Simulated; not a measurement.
Band offset of InP/Al0.625In0.375As (001) on InP by the potential line-up, from a (001) superlattice of 6 double layers of InP and 6 of Al0.625In0.375As (both in the zinc blende type), in-plane lattice that of InP; the cell holds In33P24Al15As24 (the alloy is one fixed pattern in a 16-atom cell, repeated, and so ordered). Offsets are the edge of Al0.625In0.375As less that of InP.

Levels used, each named beside its values: PBE (plane waves to 420 eV, PAW); HSE06 (plane waves to 420 eV, PAW). Geometries and values that name no level are of the first. Scalar-relativistic, without spin–orbit coupling; PBE gaps are too small against experiment. Its k-point mesh 4×4×1, Fermi–Dirac width 0.01 eV. HSE06 ran on meshes of its own (5×5×4, 2×2×3); its edges and gaps are taken over the mesh and over extra points off it, mostly where PBE has its edges.

```tsv
quantity (eV)	InP	Al0.625In0.375As
valence edge over the bulk's mean potential (HSE06)	2.807	0.935
conduction edge over the same (HSE06)	3.991	2.441
```

In the superlattice the mean electrostatic potential energy in Al0.625In0.375As lies +1.905 eV against that in InP (PBE).

Work out the offsets.

Valence: 0.935 − (2.807) + (+1.905) = +0.033 eV. Conduction: 2.441 − (3.991) + (+1.905) = +0.355 eV.
